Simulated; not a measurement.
A bare Mg wire along [0001], 13 atoms a period, off equilibrium:

```xyz
13
Lattice="17.5000 0.0000 0.0000 0.0000 17.5000 0.0000 0.0000 0.0000 5.1800" Properties=species:S:1:pos:R:3 pbc="T T T"
Mg     5.5600     9.2104     0.0000
Mg     5.5600    11.0522     2.5900
Mg     7.1550     6.4478     0.0000
Mg     7.1550     8.2896     2.5900
Mg     7.1550    11.9731     0.0000
Mg     8.7500     5.5269     2.5900
Mg     8.7500     9.2104     0.0000
Mg     8.7500    11.0522     2.5900
Mg    10.3450     6.4478     0.0000
Mg    10.3450     8.2896     2.5900
Mg    10.3450    11.9731     0.0000
Mg    11.9400     9.2104     0.0000
Mg    11.9400    11.0522     2.5900
```

Calculation: PBE (plane waves to 420 eV, PAW). Mesh 1×1×12. No spin polarisation. Periodic along z alone, with about 11 Å of vacuum beside it. An idealised model, cut from the bulk lattice. Fermi–Dirac width 0.05 eV.

Q: What forces act on the atoms (eV/Å, in the order given)?

A: 
```csv
atom,Fx,Fy,Fz
Mg1,0.052,0.087,0.000
Mg2,0.146,-0.084,0.000
Mg3,0.101,0.001,0.000
Mg4,-0.167,-0.096,0.000
Mg5,-0.049,-0.088,0.000
Mg6,0.000,0.168,0.000
Mg7,0.000,0.000,0.000
Mg8,0.000,0.193,0.000
Mg9,-0.101,0.001,0.000
Mg10,0.167,-0.096,0.000
Mg11,0.049,-0.088,0.000
Mg12,-0.052,0.087,0.000
Mg13,-0.146,-0.084,0.000
```
